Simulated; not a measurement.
# PtS2: pressure series

Base system: PtS$_{2}$ in the CdI2 type structure (space group P-3m1, No. 164; layered, stacked along the Cartesian z axis).

```yaml
crystal:
  lattice:
    - [3.58361, 0.00000, 0.00000]
    - [-1.79180, 3.10349, 0.00000]
    - [0.00000, 0.00000, 4.65640]
  atoms:
    - { symbol: Pt, position: [0.00000, 0.00000, 0.00000] }
    - { symbol: S, position: [0.66667, 0.33333, 0.25900] }
    - { symbol: S, position: [0.33333, 0.66667, 0.74100] }
```

Cell and atoms are relaxed at each pressure.

Computed with PBE-D3(BJ), no spin-orbit coupling.

Notes on the quantities. enthalpy: H = E + PV relative to the base's energy.

```
variant           c/a ratio  band gap       enthalpy  volume per atom
----------------  ---------  --------  -------------  ---------------
base                  1.299      zero              –         17.26 Å³
pressure −1 GPa       1.339   0.25 eV  -0.11 eV/atom         17.82 Å³
pressure 0.3 GPa      1.291      zero  +0.03 eV/atom         17.14 Å³
pressure 0.7 GPa      1.281      zero  +0.07 eV/atom         16.99 Å³
pressure 1.5 GPa      1.265      zero  +0.16 eV/atom         16.73 Å³
pressure 3 GPa        1.244      zero  +0.31 eV/atom         16.35 Å³
pressure 5 GPa        1.225      zero  +0.52 eV/atom         15.97 Å³
pressure 7.5 GPa      1.208      zero  +0.76 eV/atom         15.59 Å³
pressure 10 GPa       1.195      zero  +1.00 eV/atom         15.27 Å³
```

Spin-orbit coupling, missing from the scalar runs, can matter with Pt. Load acts through the strain it causes; cell and atoms are relaxed under it. No phonon test of stability was made. Competing high-pressure phases were not computed. The final runs are not spin-polarised. A zero or small gap of PtS2 can be the functional's error rather than a property of the material.
